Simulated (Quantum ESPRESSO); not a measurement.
**A short convergence ladder for ZnTe (R3m, 2 atoms in the cell)**

```yaml
crystal:
  lattice:
    - [0.00000, 3.04085, 3.04085]
    - [3.04085, 0.00000, 3.04085]
    - [3.04085, 3.04085, 0.00000]
  atoms:
    - { symbol: Zn, position: [0.00475, 0.00475, 0.00475] }
    - { symbol: Te, position: [0.25000, 0.25000, 0.25000] }
```

Base method: PBE, GBRV 1.5 ultrasoft (PBE) pseudopotentials (plane waves; Quantum ESPRESSO).

Base settings: ecutwfc = 50 Ry; ecutrho = 250 Ry; occupations = smearing; smearing = fd; degauss = 0.0036749 Ry; potentials = {Zn: zn_pbe_v1.uspp.F.UPF, Te: te_pbe_v1.uspp.F.UPF}; K_POINTS = automatic 5 5 5 0 0 0; conv_thr = 1e-10 Ry.

**The width of Fermi-Dirac smearing**

The mesh stays at the base's, so the ladder's end is converged at best in this setting alone.

Only quantities that move along the ladder and can be compared are tabulated.

```tsv
degauss	free energy less the last step's (meV/atom)	pressure (GPa)	largest difference of a force vector from the last step's (eV/Å)
0.073499 Ry	-373.83	5.20	0.037
0.036749 Ry	-32.88	2.89	0.012
0.0147 Ry	-0.41	2.54	0.001
0.0073499 Ry	0.00	2.52	0.000
0.00147 Ry	0.00	2.52	0.000
```

Widest degauss that holds the forces within 0.02 eV/Å of the last step, with all finer ones: 0.036749 Ry; the step before is off by 0.037 eV/Å.

Widest degauss that holds the free energy within 0.5 meV/atom of the last step, with all finer ones: 0.0147 Ry; the step before is off by 33 meV/atom.

Widest degauss that holds the pressure within 0.2 GPa of the last step, with all finer ones: 0.0147 Ry; the step before is off by 0.38 GPa.

On the base run: the starting cell has typed, rounded lattice constants, without a prior relaxation at this level. Its lattice was rescaled by up to half a per cent. One atom was moved a little off its site on purpose.
